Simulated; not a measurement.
MgTe, thickness series

Take MgTe in the wurtzite structure (space group P6_3mc, No. 186; a = 4.561 Å, c = 7.413 Å) as the base. Axes: x lies along a and z along c of the hexagonal cell.

Free-standing slabs (4 atom(s) a layer) normal to the y axis with 15 Å of vacuum; in-plane cell held at bulk.

Level of theory: DFT with PBEsol, PAW potentials and a 420 eV plane-wave cutoff, without spin-orbit coupling.

Notes on the quantities. d23: distance between the second and third atomic planes counted from a face, at the mean height of each plane's atoms; each layer holds two such planes. excess energy per area of both faces: slab less bulk energy over the cell's area: twice a surface energy.

| case | change of the spacing d23 from its bulk value of 2.633 Å | shortest interatomic distance | excess energy per area of both faces |
|---|---|---|---|
| base | – | 2.787 Å | – |
| 1 layer | – | 2.720 Å | – |
| 2 layers | ? | ? | ? |
| 3 layers | +1.8 % | 2.667 Å | 0.66 J/m² |
| 4 layers | +1.7 % | 2.666 Å | 0.66 J/m² |

Problem. Complete the table.

Solution. 
- 2 layers, change of the spacing d23 from its bulk value of 2.633 Å: +3.1 %
- 2 layers, shortest interatomic distance: 2.676 Å
- 2 layers, excess energy per area of both faces: 0.64 J/m²

The excess energy carries the mismatch between the slab's and the bulk's meshes. No phonon test of stability was made.
